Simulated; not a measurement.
C (hexagonal diamond, lonsdaleite, P6_3/mmc), PBE, rigid bands: Condition of this run: biaxial stress in the c plane of -11 GPa (compression positive) (the target of the relaxation). band gap 3.37 eV, N_c = 1.20e19 cm⁻³ and N_v = 1.93e19 cm⁻³ at 300 K, conductivity masses along z (a = (2.52, 0.00, 0.00) Å; b = (-1.26, 2.18, 0.00) Å; c = (0.00, 0.00, 4.16) Å) of 0.277 mₑ (electrons) and 0.676 mₑ (holes). Take k_BT = 0.02585 eV.

Q: What built-in voltage has an abrupt junction with N_A = 1e17 and N_D = 1e17 cm⁻³, all dopants ionised?

A: V_bi = E_g/e − (k_BT/e) ln(N_c N_v/(N_A N_D)) = 3.37 − 0.02585 × 10.05 = 3.11 V. It follows the computed gap one for one.

Q: A film of it is 5 nm thick, with its normal along the direction named. Estimate the confinement energies in an infinite well.

A: ħ²π²/(2m t²) = 0.376 eV·nm²/(m/mₑ × t²) gives 54.3 meV for electrons and 22.3 meV for holes, so the gap would widen to about 3.45 eV. Finite barriers and nonparabolic bands lower this, and with several valleys or bands the heaviest mass along the normal sets the lowest level, not this average.

Q: Find the intrinsic carrier density and the intrinsic Fermi level.

A: n_i = √(N_c N_v) exp(−E_g/2k_BT) = 1.52e19 × exp(−65.18) = 7.5e-10 cm⁻³. The level lies (k_BT/2) ln(N_v/N_c) = 6 meV from mid-gap (positive towards the conduction band). Each 0.1 eV added to the gap lowers n_i by a factor of 6.9.

Rigid, parabolic bands with the computed gap; masses take one relaxation time for all states. Spin-orbit coupling is left out. Geometry: cell and atoms relaxed with PBEsol.
